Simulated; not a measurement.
A set of cells, compared by their band gap.

Cell A: ZrO2 (P2₁/c), 12 atoms in the cell, k-point mesh 8×8×6 on the run's own vectors.
ZrO$_{2}$ is modelled in the monoclinic space group P2₁/c (No. 14), Pearson symbol mP12. Conventional cell: a = 5.1896 Å, b = 5.2421 Å, c = 5.3782 Å, α = γ = 90.00°, β = 99.68°. Zr on 4e is coordinated by 7 O at 2.058–2.299 Å. O1 on 4e has 3 Zr at 2.058–2.167 Å. O2 on 4e is coordinated by 4 Zr at 2.166–2.299 Å. (Neighbours: up to the widest gap in distance over summed covalent radii, below 1.35, at either atom; cation-cation and far metal-metal contacts left out.)

Cell B: ZrO2 (P4₂/nmc), 6 atoms in the cell, k-point mesh 10×10×8 on the run's own vectors.
```yaml
crystal:
  lattice:
    - [3.62100, 0.00000, 0.00000]
    - [0.00000, 3.62100, 0.00000]
    - [0.00000, 0.00000, 5.28246]
  atoms:
    - { symbol: Zr, position: [0.00000, 0.00000, 0.00000] }
    - { symbol: Zr, position: [0.50000, 0.50000, 0.50000] }
    - { symbol: O, position: [0.00000, 0.50000, 0.30719] }
    - { symbol: O, position: [0.00000, 0.50000, 0.80719] }
    - { symbol: O, position: [0.50000, 0.00000, 0.19281] }
    - { symbol: O, position: [0.50000, 0.00000, 0.69281] }
```

Cell C: TiO2 (anatase, I4₁/amd), 6 atoms in the cell; spin state with PBE: run without spin, k-point mesh 10×10×10 on the run's own vectors.
```yaml
crystal:
  lattice:
    - [0.00000, -3.79920, 0.00000]
    - [3.79920, 0.00000, 0.00000]
    - [-1.89960, 1.89960, 4.84888]
  atoms:
    - { symbol: Ti, position: [0.75000, 0.25000, 0.50000] }
    - { symbol: Ti, position: [0.00000, 0.00000, 0.00000] }
    - { symbol: O, position: [0.20648, 0.20648, 0.41296] }
    - { symbol: O, position: [0.95648, 0.45648, 0.91296] }
    - { symbol: O, position: [0.54352, 0.04352, 0.08704] }
    - { symbol: O, position: [0.79352, 0.79352, 0.58704] }
```

Cell D: TiO2 (rutile, P4₂/mnm), 6 atoms in the cell; spin state with PBE: run without spin, k-point mesh 12×8×8 on the run's own vectors.
```xyz
6
Lattice="0.0000 0.0000 2.9639 4.6433 0.0000 0.0000 0.0000 4.6433 0.0000" Properties=species:S:1:pos:R:3 pbc="T T T"
Ti     2.3217     2.3217     0.0000
Ti     0.0000     0.0000     1.4819
O      3.2265     3.2265     1.4819
O      1.4168     1.4168     1.4819
O      3.7385     0.9049     0.0000
O      0.9049     3.7385     0.0000
```

All numbers come from an electronic-structure code, plane waves with PAW, the program's default PAW set, cutoff 420 eV, 500 eV for r2SCAN. The structures are at rest with PBE; other levels are single points on them. Neutral cells; Fermi-Dirac smearing of at most 0.05 eV in the solids, energies taken to zero width. The lattices are those relaxed with PBE, so at other levels the solids can be strained, which adds to the spread. No structure search was made; lower ones may exist. Spin-orbit coupling is left out. A dispersion term ran beside these levels; it doesn't touch the electrons. Gaps are highest filled to lowest empty Kohn-Sham level on the run's k-point mesh, states of defects and surfaces included; edges off the mesh make the true gap smaller, and under 0.08 eV counts as none.

Problem. Give the band gap (eV) at the level PBE, cell by cell.

Solution. 
```
cell              PBE
----  ---------------
A     3.65 (indirect)
B     4.04 (indirect)
C     2.14 (indirect)
D       1.86 (direct)
```

With PBE the value is lowest for D and highest for B.

Problem. And at the other levels?

Solution. 
| cell | r2SCAN |
|---|---|
| A | 4.13 (indirect) |
| B | 4.58 (indirect) |
| C | 2.51 (indirect) |
| D | 2.19 (direct) |

With r2SCAN the value is lowest for D and highest for B.
